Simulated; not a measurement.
wurtzite GaN, (10-10) cell, strained to ZnO -1.0% (held in plane at the lattice of ZnO strained by -1 %): strain +0.89 and -0.05 % in plane, -0.30 % along the normal after relaxing.

```
CELL_PARAMETERS angstrom
      3.24669     0.00000     0.00000
      0.00000     5.24087     0.00000
      0.00000     0.00000     5.55715
ATOMIC_POSITIONS crystal
  Ga 0.00000 0.99938 0.00041
  N  0.00000 0.37662 0.00111
  Ga 0.50000 0.49938 0.16626
  N  0.50000 0.87662 0.16556
  Ga 0.50000 0.99938 0.50041
  N  0.50000 0.37662 0.50111
  Ga 0.00000 0.49938 0.66626
  N  0.00000 0.87662 0.66556
```

Values marked by level come from PBE (plane waves to 420 eV, PAW); r2SCAN (plane waves to 500 eV, PAW); PBE with spin-orbit coupling (plane waves to 420 eV, PAW); HSE06 (plane waves to 420 eV, PAW); HSE06 with spin-orbit coupling (plane waves to 420 eV, PAW). Geometries and values that name no level are of the first. Values not marked SOC have no spin–orbit coupling; PBE gaps are too small against experiment. Its k-point mesh 10×6×6, Fermi–Dirac width 0.01 eV. HSE06 ran on meshes of its own (6×4×4, 5×3×3); its edges and gaps are taken over the mesh and over extra points off it, mostly where PBE has its edges.

All levels ran on one geometry.

| level | mesh | gap (eV) | valence edge over the mean potential (eV) | conduction edge (eV) |
|---|---|---|---|---|
| PBE | 10×6×6 | 1.65 | 4.10 | 5.75 |
| r2SCAN | 10×6×6 | 2.06 | 3.83 | 5.88 |
| HSE06 | 6×4×4 | 2.88 | 3.29 | 6.16 |
| PBE+SOC | 10×6×6 | 1.65 | 4.10 | 5.75 |
| HSE06+SOC | 5×3×3 | 2.88 | 3.29 | 6.17 |
